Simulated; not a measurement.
The complex Al vacancy + Rh on the Al site in fcc Al (the Al site; Al 2.86 Å away) and its isolated parts, neutral cells.

All values below come from PBE, PAW (plane waves to 420 eV). Cell and caveats: 108-site cell; 4×4×4 shifted k-points; energies good to tenths of an eV; the relaxation kept the symmetry of the starting site.

```json
[
 {"defect": "Al vacancy", "charge": "0", "E_f, elements as references (eV)": "0.58"},
 {"defect": "Rh on the Al site", "charge": "0", "E_f, elements as references (eV)": "-2.10"},
 {"defect": "Al vacancy + Rh on the Al site", "charge": "0", "E_f, elements as references (eV)": "-1.57"}
]
```

Binding energy, the parts less the complex: 0.58 + -2.10 − (-1.57) = 0.05 eV, within the error of this cell, so no clear binding.
